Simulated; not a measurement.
**VBiO4 under a change: Bi → Ru**

The reference is VBiO₄ (space group I4_1/a, No. 88; a = 5.107 Å, c = 11.576 Å).

Modification: full substitution Bi → Ru; the structure is relaxed again.

All numbers come from PBEsol, spin-orbit coupling left out, earlier PAW set. k-mesh 11×11×11 (Γ-centred); smearing 0.05 eV (Fermi–Dirac), for the changed cell.

The density decreases by 0.38 g/cm³ to 6.75 g/cm³ and the shortest interatomic distance rises by 0.3203 Å (1.724 Å → 2.045 Å). The band gap goes from 2.14 eV to zero and the magnetic state changes from non-magnetic to ferromagnetic. The largest site moment goes from zero to 0.94 μB.

Final structure:

```xyz
12
Lattice="-2.3695 2.3695 4.7351 2.3695 -2.3695 4.7351 2.3695 2.3695 -4.7351" Properties=species:S:1:pos:R:3 pbc="T T T"
Ru     0.0000     2.3695     2.3676
Ru     0.0000     0.0000     0.0000
V      2.3695     0.0000     2.3676
V      0.0000     0.0000     4.7351
O      1.1847     1.1967    -1.1838
O      1.1847     1.1728     3.5513
O      1.1728     1.1847     5.9189
O      1.1967     1.1847     1.1838
O      1.1847     3.5423    -1.1838
O      1.1847    -1.1728     3.5513
O     -1.1728     1.1847     5.9189
O      3.5423     1.1847     1.1838
```

Other magnetic orders of VRuO4 were not ruled out. With Bi present, leaving out spin-orbit coupling can change the band edges. No phonon test of stability was made. As relaxed here, VRuO4 is a hypothetical phase, not in the database extracts checked. VBiO4 is non-magnetic, as expected for closed-shell V⁵⁺ (d⁰) and Bi³⁺. No Hubbard U is applied, and correlation can decide whether such a compound is a metal. Spin-polarised in the final run: VRuO4; the other runs are not. VRuO4 (to I4_1/amd) changed shape and symmetry markedly on relaxing and left the parent's structure type: V now has eight O neighbours instead of four, which goes with the longer shortest distance.
